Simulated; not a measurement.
Consider the following.

```
CELL_PARAMETERS angstrom
      3.23524     0.00000     0.00000
     -1.61762     2.80180     0.00000
      0.00000     0.00000     5.21128
ATOMIC_POSITIONS crystal
  Zn 0.66667 0.33333 0.00229
  Zn 0.33333 0.66667 0.50229
  O  0.66667 0.33333 0.62291
  O  0.33333 0.66667 0.12291
```

No spin polarisation.

0.331 holes added to each cell, a density of 7.0×10^21 cm⁻³, with a uniform compensating background at fixed cell and a 300 K Fermi–Dirac width.

The values are results of r2SCAN (plane waves to 500 eV, PAW, spin-orbit coupling left out), earlier PAW set, not measurements. Settings: 21×21×11 k-points, 0.0259 eV Fermi–Dirac smearing.

### Question
Predict the gap between the host's bands, Fermi level from band edge and gap character.

### Answer
- Gap between the host's bands: 1.51 eV
- Fermi level relative to the doped band's edge (positive inside the band; to 0.05 eV): +0.35 eV
- Gap character: direct at Γ

Charged cell with a jellium background: band edges are those of the host's band count, energies are not comparable with the neutral cell, and many-body gap narrowing is missing. No phonon test of stability was made. The cell was made from ZnO in the wurtzite structure (space group P6_3mc, No. 186) by this change: holes 7.0×10^21 cm⁻³.

The program is a code for electronic structure.
